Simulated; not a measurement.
Structures of equal composition on the (100) surface of rock-salt TiC: Ta on all Ti sites of the second plane; Ta on all Ti sites of the top plane. The slabs share one bottom face, and each structure is named by its start. These are constructed structures in small cells; real faces may alloy, dewet or reconstruct in larger ones, and not all known structures of the face are among them. Slabs of about 13 Å with all that they carry, Fermi-Dirac smearing of 0.1 eV. Bottom of the slabs: a bare face, its two planes held. Relaxed from the named starts with such symmetry as they have, on meshes of like density; energies extrapolated to zero smearing; no spin-orbit coupling, no U. Spin-polarised runs, if any, are marked in brackets, and their order is one that fits the cell; the others ran without spin.

Host crystal: rock-salt TiC, a metal or without a clear band gap (PBE).

Method: PBE (plane waves to 420 eV, PAW).

Order them by energy per 1x1 cell (lowest first) at the level PBE.

Ta on all Ti sites of the top plane (0.000 eV), Ta on all Ti sites of the second plane (0.180 eV)
